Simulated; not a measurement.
Several settings converged on a (100) slab of MgSe (cut from a parent of space group no. 225; 8 atoms in the cell)

```yaml
crystal:
  lattice:
    - [3.88011, 0.00000, 0.00000]
    - [-3.88011, 3.88011, 0.00000]
    - [0.00000, 0.00000, 22.23090]
  atoms:
    - { symbol: Mg, position: [0.00000, 0.00000, 0.43829] }
    - { symbol: Mg, position: [0.00000, 0.50000, 0.31488] }
    - { symbol: Mg, position: [0.00000, 0.00000, 0.68512] }
    - { symbol: Mg, position: [0.00000, 0.50000, 0.56171] }
    - { symbol: Se, position: [0.00000, 0.00000, 0.31488] }
    - { symbol: Se, position: [0.00000, 0.50000, 0.43829] }
    - { symbol: Se, position: [0.00000, 0.00000, 0.56171] }
    - { symbol: Se, position: [0.00000, 0.50000, 0.68512] }
```

Base method: PBE (plane waves, PAW).

Base settings: basis.ecutwfc = 420 eV; kpoints.mp_grid.grid = 7 7 1; hamiltonian.xc = pbe; hamiltonian.pseudopotentials = {kind: paw} (the program's default PAW files); scf.occupations.method = fermi_dirac; scf.occupations.width = 0.02 eV.

The count of work is k-points × plane waves × bands × iterations; it is no time. Core times come from one kind of shared machine, to one figure; runs under 30 s give none.

**The vacuum**

The mesh stays at the base's, so the ladder's end is converged at best in this setting alone.

Only quantities that move along the ladder and can be compared are tabulated.

```csv
vacuum between outermost atoms (Å),free energy less the last step's (meV/atom),largest difference of a force vector from the last step's (eV/Å),gap on the mesh (eV),count of work / last
3.0,-81.86,0.705,1.823,0.22
4.0,-22.40,0.258,1.927,0.28
5.0,-4.55,0.051,1.874,0.30
6.0,-1.07,0.010,1.910,0.33
7.0,-0.28,0.003,1.953,0.35
8.0,-0.07,0.001,1.987,0.32
10.0,0.00,0.000,1.996,0.36
12.0,0.00,0.000,1.996,0.40
14.0,0.00,0.000,1.996,0.51
17.0,0.00,0.000,1.996,0.58
20.0,0.00,0.000,1.996,0.65
25.0,0.00,0.000,1.996,0.87
30.0,0.00,0.000,1.996,1.0
```

Smallest vacuum between outermost atoms (Å) that holds the gap on the mesh within 0.05 eV of the last step, with all finer ones: 7.0, at 0.35 of the last step's count of work; the step before is off by 0.086 eV.

Smallest vacuum between outermost atoms (Å) that holds the forces within 0.005 eV/Å of the last step, with all finer ones: 7.0, at 0.35 of the last step's count of work; the step before is off by 0.010 eV/Å.

Smallest vacuum between outermost atoms (Å) that holds the free energy within 0.5 meV/atom of the last step, with all finer ones: 7.0, at 0.35 of the last step's count of work; the step before is off by 1.1 meV/atom.

**The plane-wave cutoff**

The mesh stays at the base's, so the ladder's end is converged at best in this setting alone.

Only quantities that move along the ladder and can be compared are tabulated.

```csv
basis.ecutwfc,free energy less the last step's (meV/atom),largest difference of a force vector from the last step's (eV/Å),gap on the mesh (eV),count of work / last
210 eV,1608.86,0.014,2.015,0.16
250 eV,294.57,0.007,2.019,0.18
295 eV,30.89,0.001,2.002,0.21
355 eV,0.91,0.000,1.997,0.27
420 eV,0.32,0.000,1.996,0.36
505 eV,0.11,0.000,1.996,0.46
630 eV,0.04,0.000,1.996,0.65
840 eV,0.00,0.000,1.996,1.0
```

Coarsest basis.ecutwfc that holds the gap on the mesh within 0.01 eV of the last step, with all finer ones: 295 eV, at 0.21 of the last step's count of work; the step before is off by 0.024 eV.

Coarsest basis.ecutwfc that holds the free energy within 2 meV/atom of the last step, with all finer ones: 355 eV, at 0.27 of the last step's count of work; the step before is off by 31 meV/atom.

Coarsest basis.ecutwfc that holds the forces within 0.005 eV/Å of the last step, with all finer ones: 295 eV, at 0.21 of the last step's count of work; the step before is off by 0.007 eV/Å.

**The depth of the relaxed slab**

On the (100) slab of MgSe (cut from a parent of space group no. 225; 4 atoms in the cell), and deeper slabs.

In this ladder: relax = atoms; relax.f_tol = 0.02 eV/Å.

Surface energy = (E_slab − N e_bulk)/2A, with e_bulk from the bulk crystal on its finest mesh (256 k-points); errors per atom of slab and bulk, whose meshes differ, grow with N.

The mesh stays at the base's, so the ladder's end is converged at best in this setting alone.

Only quantities that move along the ladder and can be compared are tabulated.

```csv
atoms,surface energy (J/m²),gap on the mesh (eV),relaxation steps,core time / last (rough)
4,0.248,2.391,5,–
12,0.304,2.082,5,0.4
16,0.305,1.982,5,0.8
20,0.306,1.926,4,1
```

Smallest size that holds the surface energy within 0.05 J/m² of the last step, with all finer ones: 12, at about 0.4 of the last step's time; the step before is off by 0.057 J/m².

Smallest size that holds the gap on the mesh within 0.1 eV: not settled: the last two steps still differ by 0.056 eV, over half the tolerance, so the ladder does not show it.

On the base run: the starting cell has typed, rounded lattice constants, without a prior relaxation at this level. The slab is cut from that crystal, and its faces are unrelaxed. Its lattice was rescaled by up to half a per cent. Spin polarisation is off, though cut faces can carry moments; a gap of a slab can lie between surface states. Another mesh or the band path of this cell gives a smaller gap, so this value is not converged in the mesh.

Keys are those of the program.
